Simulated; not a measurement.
## Al with two functionals, biaxial strain −4.97 %, plane normal [111], relaxed out of plane

Take Al in the fcc (Cu type) structure (space group Fm-3m, No. 225; a = 4.041 Å; relaxed with 0.1 eV smearing) as the base. Axes: x, y, z lie along the cube axes.

(Cell as relaxed with PBE.)

Levels (PAW, earlier PAW set): PBE (420 eV, spin-orbit coupling left out); r2SCAN (500 eV, scalar-relativistic without spin-orbit coupling).

Each level relaxes its own structure.

```csv
base,PBE,r2SCAN
volume per atom,16.49 Å³,15.91 Å³
lattice parameter a,7.636 bohr,7.544 bohr
band gap,zero,zero
```

It is then changed as follows: compressive biaxial strain of 4.97 % in the plane normal to [111], as in epitaxy on a mismatched substrate; the out-of-plane cell vector and the atoms relax.

```csv
quantity,PBE,r2SCAN
"pressure (mean of the normal stresses, compression positive)",6.4 GPa,8.2 GPa
volume per atom,15.56 Å³,14.92 Å³
```

PBE's pressure lies 1.8 GPa below r2SCAN's; PBE's volume per atom lies 0.64 Å³ above r2SCAN's (4.3 %). Neither level is exact; r2SCAN is the comparison here, not a measurement.

No phonon test of stability was made.
